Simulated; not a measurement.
Starting geometry of a relaxation of a model of amorphous Al₂₈O₄₅W, as a machine-learned potential (CHGNet) left it. It is a model cell: composition and starting density were chosen by hand, and all elements were melted together.

```
CELL_PARAMETERS angstrom
      9.36094     0.00000     0.00000
      0.00000     9.36094     0.00000
      0.00000     0.00000     9.36094
ATOMIC_POSITIONS crystal
  Al 0.82722 0.33639 0.84424
  Al 0.92950 0.74368 0.48289
  Al 0.15150 0.84817 0.66998
  Al 0.24581 0.55077 0.15716
  Al 0.46945 0.34409 0.97366
  Al 0.47093 0.40864 0.32422
  Al 0.39697 0.46207 0.64350
  Al 0.63562 0.21831 0.53002
  Al 0.77236 0.69496 0.79200
  Al 0.42283 0.02875 0.34733
  Al 0.89064 0.43646 0.38051
  Al 0.04858 0.50976 0.69170
  Al 0.71936 0.43296 0.08737
  Al 0.07465 0.16570 0.72761
  Al 0.67508 0.67982 0.23606
  Al 0.07137 0.36010 0.01381
  Al 0.48797 0.80096 0.62937
  Al 0.15078 0.88232 0.26713
  Al 0.67753 0.91905 0.02983
  Al 0.98271 0.02998 0.09996
  Al 0.48826 0.63987 0.91861
  Al 0.36797 0.68390 0.39295
  Al 0.13500 0.71233 0.96638
  Al 0.95383 0.15407 0.42219
  Al 0.73842 0.96495 0.32231
  Al 0.82731 0.97486 0.69851
  Al 0.19333 0.32660 0.43268
  Al 0.28180 0.17177 0.12932
  O  0.03295 0.32503 0.32026
  O  0.96583 0.55561 0.50980
  O  0.23091 0.71376 0.26643
  O  0.58379 0.68797 0.76188
  O  0.09710 0.18707 0.53913
  O  0.59536 0.95858 0.66958
  O  0.28999 0.47661 0.33565
  O  0.83118 0.02166 0.49430
  O  0.10507 0.16482 0.04568
  O  0.54535 0.20372 0.70782
  O  0.85550 0.16913 0.75288
  O  0.85943 0.52348 0.77897
  O  0.33439 0.88222 0.72166
  O  0.80122 0.29162 0.46516
  O  0.78573 0.51656 0.24887
  O  0.52184 0.60330 0.31565
  O  0.42171 0.16049 0.98375
  O  0.02181 0.02496 0.28909
  O  0.11313 0.68456 0.77438
  O  0.79625 0.86161 0.89099
  O  0.64657 0.62389 0.03788
  O  0.39462 0.63911 0.57605
  O  0.07990 0.55335 0.05797
  O  0.83807 0.78553 0.63963
  O  0.42141 0.86612 0.44692
  O  0.27590 0.36854 0.07302
  O  0.41934 0.46923 0.83337
  O  0.05602 0.34694 0.81494
  O  0.21249 0.42779 0.60185
  O  0.61095 0.86335 0.20272
  O  0.65314 0.35774 0.91784
  O  0.59544 0.09619 0.38241
  O  0.07084 0.85925 0.07294
  O  0.32376 0.67050 0.00915
  O  0.33619 0.21709 0.33060
  O  0.30148 0.99120 0.20611
  O  0.51389 0.37344 0.50880
  O  0.26741 0.13860 0.76350
  O  0.54893 0.36154 0.15863
  O  0.79580 0.03654 0.13082
  O  0.88275 0.34489 0.03258
  O  0.10450 0.82325 0.48467
  O  0.51281 0.92136 0.93602
  O  0.81439 0.78042 0.33889
  O  0.03174 0.97664 0.73588
  W  0.44311 0.05617 0.79762
```

Method: PBE, scalar-relativistic without spin-orbit coupling (plane waves to 420 eV, PAW). Sampling: the zone centre alone; Fermi-Dirac width 0.02 eV; no spin polarisation. The cell may change its volume and shape.

Neighbours within Al-Al 2.66 Å, Al-O 2.34 Å, Al-W 2.85 Å, O-O 1.58 Å, O-W 2.51 Å, W-W 3.04 Å count as bonded. Two cations that share two anions don't count as bonded, nor two that share one unless they lie closer than Al-Al 2.59 Å, Al-W 2.77 Å, W-W 2.95 Å.

What does the relaxation do?

The energy falls by 10 meV/atom in 13 steps, and the largest force component goes from 0.74 to 0.024 eV/Å. Self-consistency was reached. The volume changes by -0.5 %, to 816.3 Å³ (the energy change holds a step of up to some meV/atom where a fresh plane-wave basis is taken at the new cell). Stress components of up to 0.0 GPa stay. Mean coordination at one set of cut-offs (metal atoms count anions alone where O, N, F or Cl are present): Al 4.64 to 4.61, O 3.02 to 3.00, W 6.00 to 6.00.

How do the atoms move (Å, apart from the cell's own change and a common shift)?


```
atom     dx     dy     dz
----  -----  -----  -----
O34   -0.28  -0.09  -0.18
Al6    0.16   0.20   0.05
Al26   0.22   0.02   0.10
O36   -0.12   0.18   0.11
O38    0.14  -0.14   0.08
O41   -0.08  -0.09   0.18
O63   -0.12  -0.17   0.00
O39    0.13  -0.02   0.15
O53   -0.18  -0.04  -0.01
Al17  -0.16  -0.07  -0.01
O50   -0.14  -0.02   0.04
O44    0.03   0.12   0.09
Al8    0.07  -0.13  -0.02
Al1    0.14   0.04   0.02
Al5    0.11  -0.07  -0.04
O31   -0.12  -0.07  -0.01
O73    0.11  -0.02   0.08
Al22  -0.13   0.00   0.00
Al19  -0.04   0.12   0.01
O54   -0.10  -0.06   0.03
O59    0.09   0.06  -0.05
O67    0.00   0.12  -0.03
O66    0.07  -0.02  -0.09
O48   -0.05   0.09  -0.05
O35    0.11  -0.02  -0.01
O64   -0.01  -0.07  -0.08
Al14   0.05  -0.02   0.09
O52    0.06   0.08   0.00
O37   -0.01  -0.03  -0.09
Al21   0.03  -0.09  -0.02
O69    0.02   0.05   0.08
Al10  -0.04  -0.07  -0.05
W74    0.02  -0.07  -0.05
O60   -0.07  -0.05  -0.03
Al15   0.01   0.08   0.00
Al13   0.00   0.08  -0.02
O29    0.07   0.04  -0.03
O65    0.01  -0.08   0.02
Al3    0.03  -0.08  -0.01
Al4   -0.03  -0.08   0.00
O62    0.01  -0.08   0.01
O42   -0.01   0.04  -0.07
O43   -0.05   0.05   0.04
Al27   0.04  -0.06  -0.01
O40    0.03   0.06   0.01
O33   -0.05   0.03   0.04
Al24   0.00   0.06   0.03
Al2    0.05  -0.02  -0.04
Al16   0.02   0.01   0.06
O32    0.00   0.01  -0.06
O46   -0.05   0.04   0.00
O45    0.05   0.03   0.02
Al9   -0.03   0.05  -0.01
O55    0.05  -0.04   0.01
Al28  -0.04  -0.04  -0.02
O58    0.00   0.05   0.02
O72    0.01   0.06   0.00
Al20  -0.01   0.02  -0.05
O71    0.00   0.05   0.00
O70   -0.03   0.04  -0.02
O30    0.02   0.01  -0.05
Al18   0.00   0.00  -0.05
O49    0.02   0.03  -0.03
Al7   -0.04  -0.02   0.00
O47   -0.01  -0.04  -0.02
Al23   0.04  -0.02   0.00
O57    0.01  -0.04  -0.01
Al11   0.02   0.02  -0.02
O61    0.01   0.02  -0.03
Al25   0.00   0.03   0.02
O68   -0.02   0.02   0.00
O51   -0.02   0.02   0.01
O56   -0.02   0.01   0.00
Al12   0.01   0.01   0.01
```
